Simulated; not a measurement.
Structure of amorphous Hf₁₈O₃₉Al₂ (periodic cell): The frame is taken from the quench, at a set temperature of 300 K (mean kinetic temperature of the stretch 371 K), run with the CHGNet potential and a short-range wall. O atoms were pushed apart under 1.9 Å during the dynamics, to hinder bonds among them. The volume is set by the preparation, not predicted. It is a model cell: composition and starting density were chosen by hand, and all elements were melted together. The stretch lasted under a few ps.

```yaml
crystal:
  lattice:
    - [9.10442, 0.00000, 0.00000]
    - [0.00000, 9.10442, 0.00000]
    - [0.00000, 0.00000, 9.10442]
  atoms:
    - { symbol: Hf, position: [0.39025, 0.71548, 0.19958] }
    - { symbol: Hf, position: [0.31657, 0.58317, 0.87723] }
    - { symbol: Hf, position: [0.51076, 0.25325, 0.92677] }
    - { symbol: Hf, position: [0.83853, 0.10414, 0.84843] }
    - { symbol: Hf, position: [0.21155, 0.25254, 0.72905] }
    - { symbol: Hf, position: [0.81446, 0.33469, 0.11756] }
    - { symbol: Hf, position: [0.88359, 0.98540, 0.24855] }
    - { symbol: Hf, position: [0.81427, 0.64341, 0.28493] }
    - { symbol: Hf, position: [0.92222, 0.23979, 0.47336] }
    - { symbol: Hf, position: [0.78014, 0.82465, 0.59262] }
    - { symbol: Hf, position: [0.22230, 0.04894, 0.40426] }
    - { symbol: Hf, position: [0.12657, 0.46244, 0.27403] }
    - { symbol: Hf, position: [0.47196, 0.37527, 0.31117] }
    - { symbol: Hf, position: [0.16589, 0.17939, 0.05869] }
    - { symbol: Hf, position: [0.57960, 0.13586, 0.53783] }
    - { symbol: Hf, position: [0.44087, 0.92106, 0.81194] }
    - { symbol: Hf, position: [0.67794, 0.49392, 0.68854] }
    - { symbol: Hf, position: [0.87996, 0.71848, 0.91575] }
    - { symbol: O, position: [0.87466, 0.12647, 0.07020] }
    - { symbol: O, position: [0.03561, 0.35048, 0.10633] }
    - { symbol: O, position: [0.89240, 0.89452, 0.76857] }
    - { symbol: O, position: [0.05699, 0.14644, 0.86637] }
    - { symbol: O, position: [0.31776, 0.53638, 0.39004] }
    - { symbol: O, position: [0.30661, 0.30016, 0.18542] }
    - { symbol: O, position: [0.74643, 0.15246, 0.33898] }
    - { symbol: O, position: [0.78010, 0.15955, 0.63732] }
    - { symbol: O, position: [0.08857, 0.66490, 0.88880] }
    - { symbol: O, position: [0.85034, 0.82581, 0.11037] }
    - { symbol: O, position: [0.76780, 0.85356, 0.37132] }
    - { symbol: O, position: [0.28299, 0.56106, 0.09885] }
    - { symbol: O, position: [0.87752, 0.52734, 0.79063] }
    - { symbol: O, position: [0.51387, 0.47694, 0.83766] }
    - { symbol: O, position: [0.57747, 0.93441, 0.60645] }
    - { symbol: O, position: [0.59216, 0.36775, 0.51623] }
    - { symbol: O, position: [0.82495, 0.55282, 0.06682] }
    - { symbol: O, position: [0.67744, 0.70703, 0.77061] }
    - { symbol: O, position: [0.73845, 0.30289, 0.88842] }
    - { symbol: O, position: [0.76790, 0.61474, 0.52285] }
    - { symbol: O, position: [0.99265, 0.02388, 0.45498] }
    - { symbol: O, position: [0.25146, 0.03855, 0.62618] }
    - { symbol: O, position: [0.03320, 0.65494, 0.26399] }
    - { symbol: O, position: [0.56533, 0.58472, 0.24610] }
    - { symbol: O, position: [0.04835, 0.69106, 0.56639] }
    - { symbol: O, position: [0.11900, 0.01560, 0.20669] }
    - { symbol: O, position: [0.30908, 0.82730, 0.38947] }
    - { symbol: O, position: [0.25091, 0.49580, 0.68377] }
    - { symbol: O, position: [0.43321, 0.78450, 0.98190] }
    - { symbol: O, position: [0.13407, 0.26467, 0.39653] }
    - { symbol: O, position: [0.86826, 0.41872, 0.33699] }
    - { symbol: O, position: [0.45973, 0.20749, 0.71075] }
    - { symbol: O, position: [0.59723, 0.30188, 0.14414] }
    - { symbol: O, position: [0.33798, 0.06623, 0.94775] }
    - { symbol: O, position: [0.01744, 0.35550, 0.64040] }
    - { symbol: O, position: [0.42766, 0.15987, 0.38968] }
    - { symbol: O, position: [0.29198, 0.34791, 0.90868] }
    - { symbol: O, position: [0.61613, 0.03507, 0.89060] }
    - { symbol: O, position: [0.34992, 0.73587, 0.71183] }
    - { symbol: Al, position: [0.24717, 0.67570, 0.54307] }
    - { symbol: Al, position: [0.04550, 0.55005, 0.70836] }
```

Level of theory: PBE, scalar-relativistic without spin-orbit coupling (plane waves to 420 eV, PAW). Sampling: the zone centre alone; Fermi-Dirac width 0.02 eV; no spin polarisation.

Problem. What static pressure (without the ions' kinetic part) does the frame have on this sampling and cutoff?

Solution. 4.32 GPa

Problem. Give the DFT forces beside those of the CHGNet potential, and the mean absolute difference of the components.

Solution. 
| atom | Fx | Fy | Fz | Fx CHGNet | Fy CHGNet | Fz CHGNet |
|---|---|---|---|---|---|---|
| Hf1 | 0.82 | -0.53 | 0.63 | 0.84 | -0.47 | 0.68 |
| Hf2 | 0.94 | 1.13 | 0.50 | 1.21 | 0.83 | 0.42 |
| Hf3 | 0.16 | -0.15 | 0.17 | 0.15 | 0.03 | -0.22 |
| Hf4 | -1.01 | -0.82 | -0.53 | -1.08 | -0.58 | -0.65 |
| Hf5 | 0.24 | -1.23 | -1.93 | 0.17 | -0.92 | -1.74 |
| Hf6 | -1.34 | 1.29 | -0.26 | -1.30 | 1.18 | -0.14 |
| Hf7 | 1.39 | 1.77 | 0.03 | 1.21 | 1.76 | 0.21 |
| Hf8 | -0.11 | -0.22 | -0.69 | -0.12 | -0.17 | -0.54 |
| Hf9 | -0.81 | 0.09 | 0.73 | -0.87 | -0.06 | 0.52 |
| Hf10 | -0.71 | -0.83 | 0.88 | -0.79 | -0.65 | 0.89 |
| Hf11 | 0.80 | -1.13 | 1.80 | 0.96 | -0.80 | 1.53 |
| Hf12 | 0.92 | 0.06 | -0.77 | 1.23 | -0.14 | -0.63 |
| Hf13 | 0.32 | 0.48 | 0.50 | 0.30 | 0.15 | 0.62 |
| Hf14 | 0.95 | -1.14 | 0.39 | 1.01 | -0.91 | 0.73 |
| Hf15 | 0.41 | 1.24 | -0.06 | 0.28 | 1.24 | -0.28 |
| Hf16 | -0.02 | 0.45 | -1.21 | -0.05 | 0.19 | -1.18 |
| Hf17 | 0.83 | 0.25 | 1.88 | 0.73 | -0.05 | 1.59 |
| Hf18 | -1.03 | -1.24 | 0.44 | -1.04 | -1.24 | 0.45 |
| O19 | 0.02 | -0.85 | 0.28 | -0.13 | -0.92 | 0.31 |
| O20 | 0.86 | 0.61 | -0.41 | 0.88 | 0.30 | -0.27 |
| O21 | 0.19 | 0.90 | 0.81 | 0.21 | 0.82 | 0.62 |
| O22 | 1.28 | 1.05 | -1.54 | 1.26 | 0.98 | -1.44 |
| O23 | -0.78 | 0.53 | 0.21 | -0.82 | 0.49 | 0.08 |
| O24 | -0.34 | -0.15 | 0.10 | -0.43 | 0.09 | -0.10 |
| O25 | 1.00 | -0.37 | 0.22 | 0.97 | -0.29 | 0.32 |
| O26 | 1.29 | 0.27 | -0.01 | 1.39 | 0.09 | 0.06 |
| O27 | 1.17 | -0.74 | -0.91 | 1.28 | -0.48 | -0.97 |
| O28 | -0.54 | -0.66 | -0.70 | -0.46 | -0.62 | -0.68 |
| O29 | -0.97 | -1.33 | 0.52 | -0.88 | -1.55 | 0.35 |
| O30 | -0.60 | 0.72 | 1.46 | -0.64 | 0.92 | 1.51 |
| O31 | -1.02 | -0.21 | -0.33 | -1.14 | -0.05 | -0.39 |
| O32 | 0.30 | -0.37 | 0.45 | 0.13 | -0.53 | 0.64 |
| O33 | 0.39 | -1.75 | 0.36 | 0.49 | -1.68 | 0.52 |
| O34 | -0.02 | 0.80 | -0.88 | -0.12 | 0.82 | -0.82 |
| O35 | -0.96 | -0.46 | 1.13 | -0.89 | -0.23 | 1.35 |
| O36 | 0.21 | 1.01 | -0.17 | 0.45 | 1.00 | -0.24 |
| O37 | -0.54 | 0.10 | 0.20 | -0.58 | 0.05 | 0.37 |
| O38 | -0.46 | 0.52 | -1.33 | -0.31 | 0.75 | -1.36 |
| O39 | -0.25 | 0.26 | -0.06 | -0.09 | 0.26 | 0.01 |
| O40 | -0.28 | 1.34 | 0.23 | -0.18 | 1.29 | 0.41 |
| O41 | -0.29 | 0.12 | 0.54 | -0.29 | 0.01 | 0.49 |
| O42 | 0.02 | 1.22 | 0.17 | 0.03 | 1.12 | 0.09 |
| O43 | 1.40 | -0.90 | 0.63 | 1.04 | -0.70 | 0.66 |
| O44 | -0.03 | 0.07 | -1.26 | -0.08 | 0.27 | -1.22 |
| O45 | -0.12 | -0.28 | -0.52 | -0.22 | -0.40 | -0.48 |
| O46 | -2.06 | -0.89 | -1.12 | -2.03 | -0.94 | -1.04 |
| O47 | -0.56 | -1.26 | 1.94 | -0.68 | -1.40 | 1.70 |
| O48 | -0.47 | 0.14 | 0.51 | -0.43 | 0.28 | 0.22 |
| O49 | 0.88 | -0.24 | -0.62 | 0.95 | -0.14 | -0.78 |
| O50 | -0.68 | -0.06 | 0.44 | -0.90 | -0.08 | 0.70 |
| O51 | -1.01 | 0.06 | -0.93 | -0.94 | 0.06 | -0.99 |
| O52 | -0.41 | 1.30 | 0.32 | -0.38 | 1.42 | 0.13 |
| O53 | 0.66 | -0.77 | 0.30 | 0.90 | -0.77 | 0.31 |
| O54 | -1.12 | -0.48 | -0.82 | -1.18 | -0.49 | -0.64 |
| O55 | -1.05 | -1.24 | 0.54 | -0.90 | -1.46 | 0.35 |
| O56 | 1.18 | 0.74 | 0.43 | 1.00 | 0.81 | 0.39 |
| O57 | -0.12 | 0.89 | -1.16 | -0.29 | 0.91 | -0.94 |
| Al58 | 0.75 | 0.85 | -0.41 | 0.91 | 0.58 | -0.47 |
| Al59 | 0.37 | 0.01 | -1.11 | 0.26 | 0.05 | -1.00 |
(forces in eV/Å)
Mean absolute difference 0.121 eV/Å against an r.m.s. DFT component of 0.82 eV/Å.
